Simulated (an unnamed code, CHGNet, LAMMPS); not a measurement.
L1₀ (CuAu-type) CoPt, lattice parameter a

Reference value: 2.694 Å (measured, temperature not stated, no zero-point or thermal correction, P4/mmm two-atom cell, a_fct/√2; as tabulated in Karoui et al. (2013), arXiv:1204.5845).

```csv
level (code),value (Å),difference (%)
Lennard-Jones jacobson2022 (LAMMPS),2.734,+1.48
CHGNet-r²SCAN (CHGNet),2.716,+0.82
LDA (unnamed code),2.638,-2.08
PBE (unnamed code),2.694,0.00
rVV10 (unnamed code),2.721,+1.00
r²SCAN (unnamed code),2.675,-0.71
r²SCAN-D4 (unnamed code),2.671,-0.85
```

Leaving aside Lennard-Jones jacobson2022, which can be fitted to such values or carry a doubt: The reference's temperature isn't stated, so close values are not ranked against it. Off by more than 1.25 % (a bound picked here): LDA (-2.08 %).

The measured value isn't corrected to a static lattice, so vibrations enter the comparison. A static lattice is as a rule a little smaller than the measured one. Spin-polarised runs: LDA (parallel moments), PBE (parallel moments), rVV10 (parallel moments), r²SCAN (parallel moments), r²SCAN-D4 (parallel moments). Density-functional levels without +SOC have no spin–orbit coupling. Lennard-Jones jacobson2022: the pair parameters belong to the elements and are mixed by rule. Cutoffs differ between the density-functional levels (500 to 560 eV); the k mesh is 20 × 20 × 16 for all of them. The unnamed code's density-functional and Hartree–Fock values are scalar-relativistic unless marked +SOC, with PAW data made under PBE.

Empirical potentials (Lennard-Jones jacobson2022) are fitted to chosen data, which need not cover the solid at hand: agreement can be built in, and what lay outside the fit can be far off. Machine-learned potentials (CHGNet-r²SCAN) are trained on DFT data, which may include these solids.

Differences are worked out from the printed values.

The unnamed code is a first-principles code.
